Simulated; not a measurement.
**AlN: biaxial strain +2.00 %, plane normal [001], relaxed out of plane**

The reference is AlN in the zinc blende structure (space group F-43m, No. 216; a = 4.403 Å). Axes: x, y, z lie along the cube axes.

It is then changed as follows: biaxial strain +2.00 %, plane normal [001], relaxed out of plane (Cartesian); in-plane vectors clamped, the third vector and the atoms free.

Level of theory: PBE, no SOC. Settings: 13×13×13 k-points, 0.05 eV Fermi–Dirac smearing.

```json
[
 {"quantity": "space group", "base": "F-43m (No. 216)", "changed": "I-4m2 (No. 119)", "shift": "–"},
 {"quantity": "shortest interatomic distance", "base": "3.603 bohr", "changed": "3.625 bohr", "shift": "+0.022 bohr"},
 {"quantity": "energy relative to the base (free energy F)", "base": "0 meV/atom", "changed": "+6.8 meV/atom", "shift": "+6.8 meV/atom"},
 {"quantity": "band gap", "base": "3.31 eV", "changed": "3.09 eV", "shift": "-0.22 eV"},
 {"quantity": "gap character", "base": "–", "changed": "indirect, Γ → M", "shift": "–"},
 {"quantity": "smallest direct gap", "base": "3.98 eV", "changed": "3.71 eV", "shift": "-0.264 eV"},
 {"quantity": "electron mass", "base": "0.53 mₑ along k, 0.33 mₑ across (at X)", "changed": "0.49 mₑ along k, 0.35 mₑ across (at X)", "shift": "–"},
 {"quantity": "valence-band top at Γ (three highest levels, from the VBM)", "base": "0.00, 0.00, 0.00 eV", "changed": "0.00, -0.16, -0.16 eV", "shift": "–"},
 {"quantity": "out-of-plane strain", "base": "–", "changed": "-2.22 %", "shift": "–"},
 {"quantity": "ratio −ε⊥/ε∥", "base": "–", "changed": "1.11", "shift": "–"},
 {"quantity": "mean in-plane stress (compression positive)", "base": "–", "changed": "-5.0 GPa", "shift": "–"}
]
```

Final structure (turned so that z lies along the plane normal):

```
CELL_PARAMETERS angstrom
      3.17579     0.00000     0.00000
      0.00000     3.17579     0.00000
      1.58789    -1.58789     2.15268
ATOMIC_POSITIONS crystal
  Al 0.00000 0.00000 0.00000
  N  0.75000 0.75000 0.50000
```

Effective masses come from finite differences of ±0.01 Å⁻¹. Along k means along the line from Γ to the band edge. Stability against distortions was not tested. This is not the structure that AlN has at room temperature and ambient pressure. k-point labels follow each cell's own Brillouin zone.
